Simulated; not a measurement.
Response to strain in MgB2

Take MgB2 (space group P6/mmm, No. 191; a = 3.075 Å, c = 3.525 Å; relaxed with 0.1 eV smearing) as the base.

Strains are applied to the cell and any free atomic positions relax.

The values are results of PBE/PAW, without spin-orbit coupling, not measurements.

Notes on the quantities. pressure: mean of the normal stresses, compression positive.

| isotropic strain (%) | pressure (GPa) |
|---|---|
| -5.37 | 33.9 |
| -1.45 | ? |
| 0 | 0.0 |
| 1.84 | -7.5 |
| 4.79 | -16.5 |

Task: Fit P = P₀ − Bδ + Cδ² with δ = (1 + ε)³ − 1 to the rows shown and predict the withheld row.

Result: Least squares on the printed values gives P₀ = 0.3 GPa, B = 165 GPa (at held cell shape), C = 360 GPa (largest residual 0.3 GPa); this predicts 8.0 GPa, and the run gives 7.2 GPa, 0.8 lower.

No phonon test of stability was made. The final runs are not spin-polarised.
